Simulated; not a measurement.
Bond-angle distributions (per cent of the angles at each element, bins of 10°) of a relaxed model of amorphous IGZO (In15Ga15Zn15O60) at 5.74 g/cm³. Calculation: PBE, scalar-relativistic without spin-orbit coupling (plane waves to 420 eV, PAW).

A CHGNet melt-quench gave the starting glass, which DFT then relaxed. O atoms were pushed apart under 1.9 Å during the dynamics, to hinder bonds among them. The hot cell started wider than the set density and was brought back towards it in steps. It is the lowest in DFT energy of 4 quenches. It is a model cell: composition and starting density were chosen by hand, and all elements were melted together. No dispersion term was used. A short ab initio anneal came between quench and relaxation. Its density started from a set value of 5.71 and ended at 5.74 g/cm³. The simulated quench (nominally 84 K/ps over its main leg) is rapid and tends to freeze in more defects than a deposited or slowly cooled glass has. One small periodic cell is one sample of the glass; other quenches scatter about these values. Volume and shape were free in the relaxation.

Bonds are counted up to In-In 3.12 Å, In-Ga 2.90 Å, In-Zn 2.90 Å, In-O 2.76 Å, Ga-Ga 2.68 Å, Ga-Zn 2.68 Å, Ga-O 2.34 Å, Zn-Zn 2.68 Å, Zn-O 2.38 Å, O-O 1.58 Å. Two cations that share two anions don't count as bonded, nor two that share one unless they lie closer than In-In 3.04 Å, In-Ga 2.82 Å, In-Zn 2.82 Å, Ga-Ga 2.61 Å, Ga-Zn 2.61 Å, Zn-Zn 2.61 Å.

```json
[
 {"angle (°)": "50-60", "at In": "0", "at Ga": "0", "at Zn": "0"},
 {"angle (°)": "60-70", "at In": "1", "at Ga": "0", "at Zn": "0"},
 {"angle (°)": "70-80", "at In": "20", "at Ga": "3", "at Zn": "3"},
 {"angle (°)": "80-90", "at In": "20", "at Ga": "19", "at Zn": "19"},
 {"angle (°)": "90-100", "at In": "18", "at Ga": "23", "at Zn": "21"},
 {"angle (°)": "100-110", "at In": "9", "at Ga": "16", "at Zn": "20"},
 {"angle (°)": "110-120", "at In": "9", "at Ga": "19", "at Zn": "13"},
 {"angle (°)": "120-130", "at In": "3", "at Ga": "8", "at Zn": "9"},
 {"angle (°)": "130-140", "at In": "1", "at Ga": "4", "at Zn": "7"},
 {"angle (°)": "140-150", "at In": "6", "at Ga": "1", "at Zn": "5"},
 {"angle (°)": "150-160", "at In": "7", "at Ga": "3", "at Zn": "2"},
 {"angle (°)": "160-170", "at In": "3", "at Ga": "2", "at Zn": "2"},
 {"angle (°)": "170-180", "at In": "3", "at Ga": "3", "at Zn": "1"}
]
```

They go with these counts of neighbours within the cut-offs, cation contacts included: In mean 5.7, most often 6; Ga mean 4.5, most often 4; Zn mean 4.2, most often 4.
